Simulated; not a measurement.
Start from AlCo in the CsCl type structure (space group Pm-3m, No. 221; a = 2.853 Å; not spin-polarised; relaxed with 0.1 eV smearing). Axes: x, y, z lie along the cube axes.

All numbers come from DFT with PBE, PAW potentials and a 420 eV plane-wave cutoff, no spin-orbit coupling, earlier PAW set.

For the base:

```
Item                            Result
-----------------------------  -------
Shortest interatomic distance  2.471 Å
Pressure                       0.0 GPa
```

It is then changed as follows: tensile biaxial strain of 0.30 % in the plane normal to [111], as in epitaxy on a mismatched substrate; the out-of-plane cell vector and the atoms relax.

### Question
What does the calculation give for the shortest interatomic distance after the change?

### Answer
The shortest interatomic distance decreases by 0.0034 Å, from 2.471 Å to 2.467 Å.

### Question
How does this affect the pressure?

### Answer
The pressure (mean of the normal stresses, compression positive) goes from zero to -0.8 GPa.

Stability against distortions was not tested. Seeded moments were not kept for the base. The final runs are not spin-polarised.
